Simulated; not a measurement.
NiAs-type CoSb, treated with PBE-D4 (PAW).

Numerical settings: plane-wave cutoff 520 eV, 18×18×12 k mesh (along the axes of the cell as run), Fermi–Dirac smearing 0.05 eV, no spin polarisation, scalar-relativistic PAW data made under PBE.

A third-order Birch–Murnaghan fit to the energies gives V0 = 16.359 Å³/atom, B0 = 148 GPa, B′ = 4.9.

```tsv
V (Å³/atom)	P (GPa)
15.705	…
16.032	…
16.359	0.00
16.687	-2.79
17.014	…
```

Problem. Estimate the withheld pressures from this fit; the answers are the runs' own values.

Solution. 
- 15.705, P (GPa): 6.65
- 16.032, P (GPa): 3.13
- 17.014, P (GPa): -5.27

The formula P = (3/2) B0 (x^(7/3) − x^(5/3)) [1 + (3/4)(B′ − 4)(x^(2/3) − 1)] with x = V0/V meets the computed pressures within 0.03 GPa when these rounded values are put in.

Shape and atoms are relaxed at each volume.

Note: the bulk modulus comes from volumes at which shape and atoms were relaxed.

Spin–orbit coupling is not included.
